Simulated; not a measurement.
The reference is a 16-atom supercell of LiI in the rock salt structure (space group Fm-3m, No. 225) at its relaxed geometry.

```xyz
16
Lattice="0.0000 5.9033 5.9033 5.9033 0.0000 5.9033 5.9033 5.9033 0.0000" Properties=species:S:1:pos:R:3 pbc="T T T"
I      0.0000     0.0000     0.0000
I      2.9516     2.9516     0.0000
I      2.9516     0.0000     2.9516
I      5.9033     2.9516     2.9516
I      0.0000     2.9516     2.9516
I      2.9516     5.9033     2.9516
I      2.9516     2.9516     5.9033
I      5.9033     5.9033     5.9033
Li     2.9516     2.9516     2.9516
Li     5.9033     5.9033     2.9516
Li     5.9033     2.9516     5.9033
Li     8.8549     5.9033     5.9033
Li     2.9516     5.9033     5.9033
Li     5.9033     8.8549     5.9033
Li     5.9033     5.9033     8.8549
Li     8.8549     8.8549     8.8549
```

The values are results of Kohn–Sham DFT with the PBEsol functional, run with PAW and 420 eV plane waves, no SOC, not measurements.

One neutral defect a cell, atoms relaxed at fixed cell.

One change was made to it. Results:

The largest displacement of a host atom from its site in the perfect cell comes out as 0.85 Å; the pressure stays essentially unchanged (0.0 GPa against -0.1 GPa).

Question: Name the change that was made.
A) Li interstitial (started 2.31 Å from the nearest host atom), symmetric start
B) Li on a I site (antisite)
C) B on a Li site, symmetric start

Answer: B, Li on a I site (antisite). For comparison, the largest displacement of a host atom from its site in the perfect cell in the other runs: Li interstitial (started 2.31 Å from the nearest host atom), symmetric start gives 0.30 Å; B on a Li site, symmetric start gives 0.05 Å.

Other magnetic orders, which the real material may have, were not ruled out. The cell is small, so the values are those of an ordered compound at a high defect concentration; dilute-limit values will differ. A case with no gap was solved on a k-mesh chosen for an insulator, which is coarse for it. Defects with a symmetric start kept the site's symmetry and may sit on a saddle; the others started slightly shaken. Starting moments died away, wholly or in part, for Li on a I site (antisite), Li interstitial (started 2.31 Å from the nearest host atom) and B on a Li site; another magnetic solution may exist.
